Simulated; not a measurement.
LaAlO3 under load (space group P4/mmm: the five-atom perovskite cell without octahedral tilts, not the tilted rhombohedral phase found at room temperature), PBEsol with spin-orbit coupling, rigid bands. Condition of this run: uniaxial stress zz = -2 GPa (compression positive) (the target of the relaxation). Band gap 3.33 eV, N_c = 1.02e19 cm⁻³ and N_v = 2.04e20 cm⁻³ at 300 K, conductivity masses along z (a = (3.76, 0.00, 0.00) Å; b = (0.00, 3.76, 0.00) Å; c = (0.00, 0.00, 3.80) Å) of 0.478 mₑ (electrons) and 9.25 mₑ (holes). Take k_BT = 0.02585 eV.

### Question
Find the intrinsic carrier density and the intrinsic Fermi level.

### Answer
n_i = √(N_c N_v) exp(−E_g/2k_BT) = 4.56e19 × exp(−64.41) = 4.9e-9 cm⁻³. The level lies (k_BT/2) ln(N_v/N_c) = 39 meV from mid-gap (positive towards the conduction band). Each 0.1 eV added to the gap lowers n_i by a factor of 6.9.

### Question
What thermal injection velocity √(2k_BT/πm) limits a ballistic channel along the direction named?

### Answer
7.78e6 cm/s for electrons and 1.77e6 cm/s for holes, a ratio of √(m_h/m_e) = 4.40, for dilute carriers.

### Question
A film of it is 5 nm thick, with its normal along the direction named. Estimate the confinement energies in an infinite well.

### Answer
ħ²π²/(2m t²) = 0.376 eV·nm²/(m/mₑ × t²) gives 31.5 meV for electrons and 1.63 meV for holes, so the gap would widen to about 3.36 eV. Finite barriers and nonparabolic bands lower this, and with several valleys or bands the heaviest mass along the normal sets the lowest level, not this average.

Rigid bands with the computed gap, which PBEsol puts well below the measured one, so the real intrinsic density is far lower; masses take one relaxation time for all states.
